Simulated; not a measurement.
A run of Rb (P = −1 GPa) with r2SCAN, PAW, 500 eV (spin-orbit coupling left out).

Input:
```yaml
crystal:
  lattice:
    - [-2.8742321489, 2.8742321489, 2.8742321489]
    - [2.8742321489, -2.8742321489, 2.8742321489]
    - [2.8742321489, 2.8742321489, -2.8742321489]
  atoms:
    - { symbol: Rb, position: [0, 0, 0] }
basis: { ecutwfc: 500, ecutrho_ratio: 4, xc_grid: 4, fft_grid_basis: typed }
kpoints: { mp_grid: { grid: [12, 12, 12] } }
hamiltonian:
  xc: r2scan
  dispersion: none
  pseudopotentials: { kind: paw }
scf: { occupations: { method: fermi_dirac, width: 0.05 } }
relax: { f_tol: 0.01, max_steps: 60, cell: { stress_tol: 0.02, p_target: -1.0 } }
output: { forces: true, stress: true }
checkpoint: { write: state.ck, write_every: 1000 }
```

Last progress lines:
```
SCF iter   4: F=—  HF=-3272.744276 eV  |F-HF|=—  |Δ(HF+E_count)|=   2.41e-5  Δρ=1.61e-6  dr2=9.02e-7  dr2_τ=6.57e-9  ethr=1.69e-8  ⟨swp⟩=3.0  Hψ=1009  notcnv=0
SCF iter   5: F=—  HF=-3272.744276 eV  |F-HF|=—  |Δ(HF+E_count)|=   2.19e-8  Δρ=9.73e-7  dr2=4.28e-7  dr2_τ=1.94e-9  ethr=1.00e-8  ⟨swp⟩=2.0  Hψ=720  notcnv=0
SCF iter   6: F=—  HF=-3272.744277 eV  |F-HF|=—  |Δ(HF+E_count)|=   1.00e-6  Δρ=4.74e-7  dr2=2.09e-8  dr2_τ=9.72e-10  ethr=4.75e-9  ⟨swp⟩=3.3  Hψ=991  notcnv=0
SCF iter   7: F=—  HF=-3272.744277 eV  |F-HF|=—  |Δ(HF+E_count)|=   4.57e-7  Δρ=7.56e-8  dr2=4.37e-10  dr2_τ=1.00e-11  ethr=2.33e-10  ⟨swp⟩=3.0  Hψ=1038  notcnv=0
SCF iter   8: F=—  HF=-3272.744277 eV  |F-HF|=—  |Δ(HF+E_count)|=   2.02e-9  Δρ=9.84e-9  dr2=3.62e-11  dr2_τ=6.14e-13  ethr=4.85e-12  ⟨swp⟩=3.0  Hψ=1081  notcnv=0
SCF iter   9: F=-3272.744277 eV  HF=-3272.744277 eV  |F-HF|=1.18e-11  |Δ(HF+E_count)|=   1.23e-9  Δρ=2.51e-9  dr2=9.91e-13  dr2_τ=2.54e-14  ethr=1.00e-12  ⟨swp⟩=5.7  Hψ=2859  notcnv=0
```

Q: How did this run end?

A: Convergence was not reached. The program's message: variable-cell relaxation did not converge after 60 `relax_step` rows, as none of its last 1 fresh-basis SCF(s) at a relaxed cell met both thresholds with a finite energy. The last misses `relax.cell.stress_tol`: largest allowed force component 0.00e0 eV/Å (`relax.f_tol` 1.00e-2 eV/Å) […] The force on the single atom is zero by symmetry; it was the stress that missed its target, by 0.888 GPa at the last check in a fresh basis (row 20, at 518 Å³), against a threshold of 0.02 GPa. Under the set tension the cell grew from 95 to 4855 Å³ per atom without settling: the crystal was pulled apart. No energy, gap or geometry from it is taken as a result.
